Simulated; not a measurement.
# Response to strain in CdSe

The reference is CdSe in the zinc blende structure (space group F-43m, No. 216; a = 6.133 Å). Axes: x, y, z lie along the cube axes.

Strains are applied to the cell and any free atomic positions relax; under biaxial strain the out-of-plane vector relaxes too.

The values are results of r2SCAN, no spin-orbit coupling, earlier PAW set, not measurements.

Notes on the quantities. pressure: mean of the normal stresses, compression positive; energy relative to the base: free energy F; electron mass: principal values.

```tsv
change	pressure	energy relative to the base	electron mass
base	0.01 GPa	0 meV/atom	0.093 mₑ (at Γ)
biaxial strain −2.06 %, plane normal [001], relaxed out of plane	0.62 GPa	+3.4 meV/atom	0.091, 0.091, 0.098 mₑ (at Γ)
biaxial strain −2.42 %, plane normal [110], relaxed out of plane	1.20 GPa	+7.9 meV/atom	0.093, 0.093, 0.098 mₑ (at Γ)
biaxial strain +0.57 %, plane normal [110], relaxed out of plane	?	?	0.092 mₑ (at Γ)
isotropic strain −3.15 %	6.17 GPa	+47 meV/atom	0.10 mₑ (at Γ)
isotropic strain −1.38 %	2.37 GPa	+8.4 meV/atom	0.097 mₑ (at Γ)
isotropic strain −0.61 %	0.99 GPa	+1.6 meV/atom	0.095 mₑ (at Γ)
uniaxial strain ε_xx = +0.28 %	-0.14 GPa	0.0 meV/atom	0.092 mₑ (at Γ)
tensor shear ε_xz = +1.27 %	0.00 GPa	+1.3 meV/atom	0.093 mₑ (at Γ)
tensor shear ε_xy = +0.60 %	0.00 GPa	+0.3 meV/atom	0.093 mₑ (at Γ)
```

**Question.** Complete the table.

**Answer.** 
- biaxial strain +0.57 %, plane normal [110], relaxed out of plane, pressure: -0.29 GPa
- biaxial strain +0.57 %, plane normal [110], relaxed out of plane, energy relative to the base: +0.4 meV/atom

A biaxial case was relaxed in a doubled cell and then solved in the primitive one. The levels and masses belong to the bands next to the band gap. Effective masses come from finite differences of ±0.01 Å⁻¹. One number stands for values within 4 % of each other. No phonon test of stability was made.
